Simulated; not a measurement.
```
CELL_PARAMETERS angstrom
     -6.44673     6.44673     6.44528
      6.44690    -6.44690     6.44563
      6.44435     6.44452    -6.44546
ATOMIC_POSITIONS crystal
  Pb 0.99993 0.24126 0.74108
  Pb 0.00018 0.50660 0.49382
  Pb 0.99976 0.74941 0.26071
  Pb 0.25034 0.99343 0.74382
  Pb 0.00012 0.00012 0.00023
  Pb 0.25010 0.25010 0.50019
  Pb 0.26096 0.51131 0.26071
  Pb 0.49348 0.75039 0.74382
  Pb 0.26402 0.75697 0.00723
  Pb 0.49364 0.98722 0.49382
  Pb 0.50628 0.25672 0.25029
  Pb 0.74115 0.49982 0.74108
  Pb 0.50662 0.50662 0.01325
  Pb 0.74494 0.74494 0.48987
  Pb 0.74401 0.99357 0.25029
  Pb 0.74321 0.25026 0.00723
  Se 0.50154 0.75039 0.25119
  Se 0.49991 0.99991 0.99981
  Te 0.49985 0.24970 0.75019
  Se 0.74966 0.50080 0.25119
  Se 0.50014 0.50106 0.49882
  Te 0.74960 0.74997 0.00019
  Te 0.74957 0.99991 0.74984
  Te 0.00019 0.25024 0.25067
  Te 0.74978 0.24978 0.49957
  Te 0.00030 0.50030 0.00060
  Te 0.00027 0.74993 0.74984
  Te 0.25047 0.00043 0.25067
  Se 0.99868 0.99776 0.49882
  Te 0.25060 0.25022 0.00019
  Te 0.25035 0.50050 0.75019
  Se 0.25038 0.75038 0.50076
```

The mixing enthalpy is taken against the end members in the rock salt type, relaxed in the same cell and mesh.

These are PBE (plane waves to 420 eV, PAW) values and carry that method's errors. No spin–orbit coupling; with elements this heavy it can move edges by tenths of an eV. Its k-point mesh 3×3×3, Fermi–Dirac width 0.01 eV.

Q: Give the composition and order of this alloy cell, and its volume, bond lengths, mixing enthalpy and gap.

A: A 32-atom cell of Pb(Se,Te) started in the rock salt structure, site fractions Se 0.375, Te 0.625, short-range order -0.07 in the first shell of the mixed sites (0 is random, a negative value favours unlike neighbours), space group C2 at the end.
| Quantity | Value |
|---|---|
| volume per atom | 33.47 Å³ |
| Pb–Te bonds | 3.257 Å on average, from 3.219 to 3.340 (60) |
| Pb–Se bonds | 3.169 Å on average, from 3.123 to 3.238 (36) |
| mixing enthalpy per site of the mixed sublattice | 32 meV |
| departure of the mean lattice parameter from Vegard's line | under 0.15 %, inside the noise of the relaxations |
| PBE gap over the mesh and listed points off it | 0.36 eV |
